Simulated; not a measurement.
The parent structure is CuI in the zinc blende structure (space group F-43m, No. 216; a = 6.0230 Å).

The other end (x = 1) is AgI in the zinc blende structure (space group F-43m, No. 216): 35.55 Å³/atom, gap 1.82 eV.

Computed with r2SCAN, no spin-orbit coupling.

Before the change:

- Band gap: 1.67 eV
- Electron mass: 0.18 mₑ (at Γ)

Perturbation: a fraction x = 0.25 of the Cu sites is given to Ag, ordered in a cell of 8 atoms (starting symmetry Amm2) and fully relaxed.

Tabulated Pauling electronegativity and covalent radius: Cu 1.90, 1.32 Å; Ag 1.93, 1.45 Å.

Starting cell:

```
Cu3AgI4
1.0
    0.00000    -3.08536    -3.08536
   -6.17073     3.08536    -3.08536
    6.17073     3.08536    -3.08536
I Ag Cu
4 1 3
Direct
  0.50000   0.62500   0.37500
  0.00000   0.62500   0.87500
  0.00000   0.12500   0.37500
  0.50000   0.12500   0.87500
  0.00000   0.00000   0.00000
  0.50000   0.00000   0.50000
  0.50000   0.50000   0.00000
  0.00000   0.50000   0.50000
```

### Question
Estimate the effect on the band gap, deviation of the volume from the linear and electron mass.

### Answer
The band gap drops by 0.14 eV (1.67 eV → 1.53 eV); the deviation of the volume from the linear (Vegard-type) interpolation comes out as -0.5 %; the electron mass stays 0.18 mₑ (at Γ).

These are small ordered cells, not random alloys; other orderings at the same x differ. With I present, leaving out spin-orbit coupling can change the band edges. Effective masses come from finite differences of ±0.01 Å⁻¹. No phonon test of stability was made. All final runs are without spin polarisation.
